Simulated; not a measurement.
zinc blende GaN, (110) cell, strained to SiC (GaN held in this type, which need not be the stable form; held in plane at the lattice of SiC): strain -3.71 and -3.71 % in plane, +2.31 % along the normal after relaxing.

```xyz
4
Lattice="3.0971 0.0000 0.0000 0.0000 4.3798 0.0000 0.0000 0.0000 3.2907" Properties=species:S:1:pos:R:3 pbc="T T T"
Ga     0.0000    -0.0231     0.0000
N      1.5485     1.1180     0.0000
Ga     1.5485     2.1668     1.6454
N      0.0000     3.3079     1.6454
```

Values marked by level come from PBE (plane waves to 420 eV, PAW); r2SCAN (plane waves to 500 eV, PAW); PBE with spin-orbit coupling (plane waves to 420 eV, PAW); HSE06 (plane waves to 420 eV, PAW); HSE06 with spin-orbit coupling (plane waves to 420 eV, PAW). Geometries and values that name no level are of the first. Values not marked SOC have no spin–orbit coupling; PBE gaps are too small against experiment. Its k-point mesh 10×7×9, Fermi–Dirac width 0.01 eV. HSE06 ran on meshes of its own (6×5×6, 6×4×5); its edges and gaps are taken over the mesh and over extra points off it, mostly where PBE has its edges.

All levels ran on one geometry.

| level | mesh | gap (eV) | valence edge over the mean potential (eV) | conduction edge (eV) |
|---|---|---|---|---|
| PBE | 10×7×9 | 1.63 | 4.79 | 6.43 |
| r2SCAN | 10×7×9 | 2.05 | 4.52 | 6.57 |
| HSE06 | 6×5×6 | … | … | … |
| PBE+SOC | 10×7×9 | 1.63 | 4.79 | 6.43 |
| HSE06+SOC | 6×4×5 | … | … | … |

Q: Fill in the missing entries.

A: 
- HSE06, gap (eV): 2.90
- HSE06, valence edge over the mean potential (eV): 3.95
- HSE06, conduction edge (eV): 6.84
- HSE06+SOC, gap (eV): 2.90
- HSE06+SOC, valence edge over the mean potential (eV): 3.95
- HSE06+SOC, conduction edge (eV): 6.85
